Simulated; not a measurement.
Starting structure for a 2x1 cell of the 1x1 (101) (indexed on the two-atom tetragonal cell) surface of TiAl (cut with top plane Al + Ti), relaxed from a rattled start.

```yaml
crystal:
  lattice:
    - [5.65099, 0.00000, 0.00000]
    - [0.00000, 4.95231, 0.00000]
    - [0.00000, 0.00000, 26.00000]
  atoms:
    - { symbol: Al, position: [0.00000, 0.66085, 0.36361] }
    - { symbol: Al, position: [0.50000, 0.66085, 0.36361] }
    - { symbol: Ti, position: [0.25000, 0.16285, 0.36891] }
    - { symbol: Ti, position: [0.75000, 0.16285, 0.36891] }
    - { symbol: Al, position: [0.00000, 0.34787, 0.45491] }
    - { symbol: Al, position: [0.50000, 0.34787, 0.45491] }
    - { symbol: Ti, position: [0.25000, 0.84801, 0.45596] }
    - { symbol: Ti, position: [0.75000, 0.84801, 0.45596] }
    - { symbol: Al, position: [0.97601, 0.00547, 0.54475] }
    - { symbol: Al, position: [0.49626, 0.02670, 0.54551] }
    - { symbol: Ti, position: [0.26874, 0.51317, 0.54332] }
    - { symbol: Ti, position: [0.76807, 0.53092, 0.54532] }
    - { symbol: Al, position: [0.99545, 0.69492, 0.63672] }
    - { symbol: Al, position: [0.50096, 0.69917, 0.63508] }
    - { symbol: Ti, position: [0.24936, 0.20003, 0.63090] }
    - { symbol: Ti, position: [0.75084, 0.20992, 0.63012] }
```

These are PBE (plane waves to 420 eV, PAW) values and carry that method's errors.

Model: 16-atom slab, 7.1 Å thick at the start (thin: gaps and levels are the slab's own), 5x6x1 mesh, Fermi-Dirac 0.1 eV, dipole correction, 8 atoms held, the rest relaxed; no symmetry held; no spin, no spin-orbit, no U. Held atoms (counted from 1): 1, 2, 3, 4, 5, 6, 7, 8.

### Question
Which atoms move most when this structure relaxes, how far, and what energy is gained?

### Answer
the energy falls by 0.24 eV. Moves over a fifth of the largest (Å, atoms counted from 1):

```
atom     Δx     Δy     Δz
----  -----  -----  -----
Al9    0.14   0.09   0.01
Ti11  -0.11   0.05   0.02
Ti12  -0.10  -0.03  -0.03
Al13   0.03   0.08  -0.01
Al14  -0.01   0.06   0.04
Ti15   0.00   0.05   0.01
```

Path of the relaxation:

```json
[
 {"step": "1", "E − E_final (eV)": "0.235", "largest force component (eV/Å)": "1.174"},
 {"step": "2", "E − E_final (eV)": "0.043", "largest force component (eV/Å)": "0.512"},
 {"step": "3", "E − E_final (eV)": "0.000", "largest force component (eV/Å)": "0.035"},
 {"step": "4", "E − E_final (eV)": "0.000", "largest force component (eV/Å)": "0.005"}
]
```
